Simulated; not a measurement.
Be, element substitutions

The reference is Be in the hcp (Mg type) structure (space group P6_3/mmc, No. 194).

```xyz
2
Lattice="2.2637 0.0000 0.0000 -1.1319 1.9604 0.0000 0.0000 0.0000 3.5639" Properties=species:S:1:pos:R:3 pbc="T T T"
Be     0.0000     1.3070     2.6729
Be     1.1319     0.6535     0.8910
```

Each row replaces one element on all its sites; cell and atoms are relaxed.

Level of theory: r2SCAN, PAW, cutoff 500 eV, no spin-orbit coupling.

| variant | density | shortest interatomic distance |
|---|---|---|
| base | 1.89 g/cm³ | 2.210 Å |
| Be → Si | (withheld) | (withheld) |
| Be → C | 3.28 g/cm³ | 1.830 Å |
| Be → Mg | (withheld) | 3.173 Å |
| Be → Fe | 7.61 g/cm³ | 2.533 Å |

Q: Complete the table.

A: 
- Be → Si, density: 3.41 g/cm³
- Be → Si, shortest interatomic distance: 2.642 Å
- Be → Mg, density: 1.79 g/cm³

Other magnetic orders were not ruled out. Swap products start from the parent's structure and symmetry; they can be hypothetical, and stability was not tested. Fe was run ferromagnetic and kept a local moment of 2.88 μB on each site (total 5.55 μB per two-atom cell); the others were run without spin polarisation.
